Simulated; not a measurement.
The reference is AgBr in the rock salt structure (space group Fm-3m, No. 225).

```
AgBr
1.0
    0.00000     2.89239     2.89239
    2.89239     0.00000     2.89239
    2.89239     2.89239     0.00000
Br Ag
1 1
Direct
  0.00000   0.00000   0.00000
  0.50000   0.50000   0.50000
```

Cartesian axes are those of the cell as printed.

Computed with r2SCAN (plane waves to 500 eV, PAW, no spin-orbit coupling).

Strains are applied to the cell and any free atomic positions relax; under biaxial strain the out-of-plane vector relaxes too.

One change was made to it. Results:

| quantity | base | after |
|---|---|---|
| electron mass | 0.22 mₑ (at Γ) | 0.23 mₑ along x, 0.22 mₑ along y, 0.21 mₑ along z (at Γ) |
| shortest interatomic distance | 2.892 Å | 2.835 Å |
| valley order (the lowest conduction-band minima on the path, energy above the VBM, named in the base's zone) | Γ 1.29 eV; X along ⟨100⟩ 2.24 eV | Γ 1.19 eV; X along [001] 2.10 eV; X along [010] 2.12 eV; X along [100] 2.16 eV |

Q: Which of these changes matches the shifts?
(A) strain tensor (xx, yy, zz, yz, xz, xy) = (+1.83, −0.18, −2.00, −0.38, −1.17, −0.32) %
(B) biaxial strain −0.52 %, plane normal [001], relaxed out of plane
(C) uniaxial strain ε_yy = +1.28 %
(D) isotropic strain −3.71 %

A: A, strain tensor (xx, yy, zz, yz, xz, xy) = (+1.83, −0.18, −2.00, −0.38, −1.17, −0.32) %. For comparison, the valley order in the other runs: uniaxial strain ε_yy = +1.28 % gives Γ 1.25 eV; X along [100] 2.22 eV; X along [010] 2.24 eV; isotropic strain −3.71 % gives Γ 1.32 eV; X along ⟨100⟩ 1.97 eV; biaxial strain −0.52 %, plane normal [001], relaxed out of plane gives Γ 1.26 eV; X along [100] 2.19 eV; X along [001] 2.20 eV.

The levels and masses belong to the bands next to the band gap. Effective masses come from finite differences of ±0.01 Å⁻¹. Whether these cells are dynamically stable was not tested.

The program is a code for electronic structure.
